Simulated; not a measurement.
# SnPbO3 (Pm-3m, No. 221, 5 atoms in the cell; start mp-978952)

Method: PBEsol (PAW).

Run with plane-wave cutoff 520 eV, 8×8×8 k mesh, Fermi–Dirac smearing 0.01 eV, scalar-relativistic PAW data made under PBE.

Cell (relaxed with PBEsol):

```yaml
crystal:
  lattice:
    - [4.07235, 0.00000, 0.00000]
    - [0.00000, 4.07235, 0.00000]
    - [0.00000, 0.00000, 4.07235]
  atoms:
    - { symbol: Sn, position: [0.50000, 0.50000, 0.50000] }
    - { symbol: Pb, position: [0.00000, 0.00000, 0.00000] }
    - { symbol: O, position: [0.50000, 0.50000, 0.00000] }
    - { symbol: O, position: [0.00000, 0.50000, 0.50000] }
    - { symbol: O, position: [0.50000, 0.00000, 0.50000] }
```

| Quantity | Result |
|---|---|
| band gap | 1.41 eV |
| smallest direct gap on the k points sampled | 2.51 eV |

Spin–orbit coupling is not included; with these elements it can move the gap by several tenths of an eV or more.

A start named mp-… is a Materials Project structure, which need not be a measured phase.

The program is a first-principles code.
